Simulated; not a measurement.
Structures of equal composition on the (115) surface of silicon: 2 pairs of surface atoms bonded, no caps; unpaired: 0 pairs of surface atoms bonded, no caps. The slabs share one bottom face, and each structure is named by its start. These are constructed structures in small cells; real faces may alloy, dewet or reconstruct in larger ones, and not all known structures of the face are among them. Slabs of 48 Si atoms in a cell of two 1x1 units, Fermi-Dirac smearing of 0.025 eV. Bottom of the slabs: 2 pairs of surface atoms bonded in both slabs, H on every dangling bond, free. Relaxed from the named starts with such symmetry as they have, on meshes of like density; energies extrapolated to zero smearing; spin only where a row says so; no spin-orbit coupling, no U. Brackets mark spin-polarised runs, whose order is one that fits the cell. Where a second, spin-polarised start was run, the lower counts.

Calculation: PBE (plane waves to 420 eV, PAW).

**Question.** Order them by energy per 1x1 cell (lowest first) at the level PBE.

**Answer.** 2 pairs of surface atoms bonded, no caps (0.000 eV [spin start, ended non-magnetic], gap 0.47 eV on the mesh), unpaired: 0 pairs of surface atoms bonded, no caps (0.124 eV (2 Si–Si bonds formed), gap 0.54 eV on the mesh)
